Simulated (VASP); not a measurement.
**AlN: band gap against strain**

AlN (wurtzite, P6_3mc, 10.632 Å³/atom and stress up to 0.25 GPa in the relaxed cell, c along z) under a strain ε along a direction in the basal plane (axis x), the other axes held. PBE in VASP (plane waves, PAW), 600 eV, 12×12×6 Γ-centred mesh, Gaussian smearing 0.05 eV; ions are relaxed, or left where forces stay under 0.02 eV/Å, within the symmetry of each cell. Gaps are the smallest on the run's k-mesh, which can miss an edge that lies off it, without spin-orbit coupling; in all rows the valence edge lies at Γ and the conduction edge at Γ.

Here s stands for strain and Eg for gap.

```csv
strain (%),gap (eV)
-3.00,?
-1.50,4.215
-1.00,4.160
-0.50,4.104
0.00,4.046
```

**Question.** Fit Eg against s with a straight line, and predict the withheld value at s = -3.00.

**Answer.** Means: s -0.75000, Eg 4.1312. About the means, the sum of products is -0.14075 and the sum of squares of s is 1.2500; the slope is their ratio. Least squares gives Eg = 4.0468 - 0.11260·s. Residuals (row less fit): -0.0007, 0.0006, 0.0009, -0.0008; standard error 0.0011 (degrees of freedom: 2). Over these rows the gap moves by -11.26 ± 0.10 eV per unit strain. At the withheld row, Eg = 4.0468 - 0.11260 × (-3.0) = 4.3846 eV. The calculation gives 4.355 eV, 0.0296 eV below the prediction (9.6 % of the range of Eg with the withheld value included). The row lies outside the fitted rows, so this is an extrapolation. From the scatter of the fitted rows alone, a prediction at this place has a standard error of 0.0025 eV, so the miss is 11.8 times that.

A polynomial of degree 2 through the 6 other runs of the series gives 4.378 there. Rows are the converged runs of the series near zero and its far end, less any whose ions stayed unrelaxed beside relaxed ones; series whose fitted rows scatter by over a few per cent of the range, as at a crossing or softening among them, aren't shown in this form. Most that stay on the fit to the last digits aren't either.
